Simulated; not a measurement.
Effective masses and thermopower of BP (Imm2)

```
BP
1.0
   -0.02533     2.27450     2.30845
    2.27450    -0.02533     2.30845
    2.24918     2.24918     0.00000
B P
1 1
Direct
  0.99914   0.99914   0.00086
  0.25086   0.25086   0.24914
```

The numbers are results of r2SCAN with spin-orbit coupling, rigid bands (plane waves, PAW), not measurements. Condition of this run: biaxial stress in (110) of -8 GPa (compression positive) (the target of the relaxation). Geometry: cell and atoms relaxed with PBEsol, then loaded as said.

| Item | Result |
|---|---|
| band gap | 1.23 eV |
| electron conductivity mass (300 K, dilute) | 0.39 (x), 0.39 (y), 0.23 (z) mₑ |
| hole conductivity mass (300 K, dilute) | 0.30 (x), 0.30 (y), 0.29 (z) mₑ |
| effective density of states N_c (300 K) | 2.7e19 cm⁻³ |
| effective density of states N_v (300 K) | 7.7e18 cm⁻³ |
| density-of-states mass, electrons | 1.05 mₑ |
| density-of-states mass, holes | 0.45 mₑ |
| Seebeck coefficient, n-type 1e19 cm⁻³, 300 K | -301 μV/K |
| best n-type power factor at 300 K for τ = 10 fs (best of x, y and z; densities from 1e16 to 1e21 cm⁻³ tried, whether or not they can be reached) | 18.6 μW/(cm·K²) at 1e20 cm⁻³ |
| Seebeck coefficient, p-type 1e19 cm⁻³, 300 K | 205 μV/K |
| best p-type power factor at 300 K for τ = 10 fs (best of x, y and z; densities from 1e16 to 1e21 cm⁻³ tried, whether or not they can be reached) | 11.7 μW/(cm·K²) at 3e20 cm⁻³ |

The axes x, y and z are Cartesian, and under this stress x and y are not principal axes. The holes' conductivity tensor has an xy part nearly as large as its xx part, so holes are much lighter along [110] than along [1-10], though the masses along x, y and z look nearly equal.

Rigid bands; masses and Seebeck coefficients take one relaxation time τ for all states and one kind of carrier; polarons and phonon drag are left out. Geometry: cell and atoms relaxed with PBEsol.
